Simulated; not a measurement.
```
CELL_PARAMETERS angstrom
      0.00000     3.03301     3.03301
      3.03301     0.00000     3.03301
      3.03301     3.03301     0.00000
ATOMIC_POSITIONS crystal
  Zn 0.50000 0.50000 0.50000
  Te 0.25000 0.25000 0.25000
```

Method: HSE06 with spin-orbit coupling, rigid bands (plane waves, PAW). Cell: cell and atoms relaxed with PBEsol.

Problem. What conductivity effective mass do dilute holes have at 300 K?

Solution. 0.45 mₑ.

Problem. Predict the electron conductivity mass (n e² τ/σ) at 300 K, by direction if it differs.

Solution. 0.126 mₑ.

Problem. And the band gap?

Solution. 2.05 eV at this level.

Rigid bands, one relaxation time for all states, no polarons. Geometry: cell and atoms relaxed with PBEsol.
